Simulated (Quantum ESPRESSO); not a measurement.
Input and output of a self-consistent single point for a (001) slab of Se (cut from a parent of space group no. 152; 3 atoms in the cell) (Quantum ESPRESSO).

Method: LDA (PZ), PSlibrary PAW (LDA) pseudopotentials (plane waves; Quantum ESPRESSO).

```
CELL_PARAMETERS angstrom
      4.38311     0.00000     0.00000
     -2.19156     3.79589     0.00000
      0.00000     0.00000    17.30991
ATOMIC_POSITIONS crystal
  Se 0.00000 0.22500 0.50000
  Se 0.77500 0.77500 0.59561
  Se 0.22500 0.00000 0.40439
```

Reference input (self-consistent single point, DFT, LDA (PZ), plane waves, PSlibrary PAW (LDA) pseudopotentials): ecutwfc = 30 Ry; ecutrho = 180 Ry; occupations = smearing; smearing = fd; degauss = 0.000734986 Ry; mixing_mode = local-TF; potentials = {Se: Se.pz-n-kjpaw_psl.1.0.0.UPF}; K_POINTS = automatic 3 3 1 0 0 0; conv_thr = 1e-10 Ry; mixing_beta = 0.3. This run's input differs from it in these lines:

```diff
@@ -13,4 +13,4 @@
   ntyp = 1
-  ecutwfc = 30
-  ecutrho = 180
+  ecutwfc = 21
+  ecutrho = 126
   occupations = 'smearing'
```

Output (repeated stretches shortened):

```
     Self-consistent Calculation

     iteration #  1     ecut=    21.00 Ry     beta= 0.30

---- Real-time Memory Report at c_bands before calling an iterative solver
            84 MiB given to the printing process from OS
            30 MiB allocation reported by mallinfo(arena+hblkhd)
------------------

     Threshold (ethr) on eigenvalues was too large:
     Diagonalizing with lowered threshold

---- Real-time Memory Report at c_bands before calling an iterative solver
            94 MiB given to the printing process from OS
            63 MiB allocation reported by mallinfo(arena+hblkhd)
------------------

   [... lines left out ...]
           104 MiB given to the printing process from OS
            72 MiB allocation reported by mallinfo(arena+hblkhd)
------------------

     negative rho (up, down):  9.650E-04 0.000E+00

     total energy              =    -548.53705047 Ry
     estimated scf accuracy    <          1.5E-10 Ry

     iteration # 19     ecut=    21.00 Ry     beta= 0.30

---- Real-time Memory Report at c_bands before calling an iterative solver
           104 MiB given to the printing process from OS
            72 MiB allocation reported by mallinfo(arena+hblkhd)
------------------

     negative rho (up, down):  9.642E-04 0.000E+00
     End of self-consistent calculation

     the Fermi energy is    -3.1639 ev

!    total energy              =    -548.53705301 Ry
     estimated scf accuracy    <          5.0E-11 Ry
     smearing contrib. (-TS)   =      -0.00000004 Ry
     internal energy E=F+TS    =    -548.53705297 Ry

      -> PAW hartree energy AE =      29.74182256 Ry
      -> PAW hartree energy PS =     -29.62672835 Ry
      -> PAW xc energy AE      =    -505.66591587 Ry
      -> PAW xc energy PS      =      16.51570850 Ry
      -> total E_H with PAW    =      97.96292781 Ry
      -> total E_XC with PAW   =    -507.96225469 Ry

     convergence has been achieved in  19 iterations

     negative rho (up, down):  9.642E-04 0.000E+00

     Forces acting on atoms (cartesian axes, Ry/au):

   [... lines left out ...]
     Total force =     0.086346     Total SCF correction =     0.000008
   [... lines left out ...]

     negative rho (up, down):  9.642E-04 0.000E+00
          total   stress  (Ry/bohr**3)                   (kbar)     P=      -23.08
  -0.00016586   0.00000582  -0.00000218          -24.40        0.86       -0.32
   0.00000582  -0.00017258  -0.00000126            0.86      -25.39       -0.19
  -0.00000218  -0.00000126  -0.00013230           -0.32       -0.19      -19.46

   JOB DONE.
```

The run converged in 19 iterations. Against the reference run the free energy goes up by 9.6 meV/atom, the largest force goes from 1.404 to 1.382 eV/Å and the gap on the mesh stays at 0.239 eV.

The starting cell has typed, rounded lattice constants, without a prior relaxation at this level. The slab is cut from that crystal, and its faces are unrelaxed. Its lattice was rescaled by up to half a per cent. Spin polarisation is off, though cut faces can carry moments; a gap of a slab can lie between surface states. Forces in this geometry exceed 1 eV/Å.
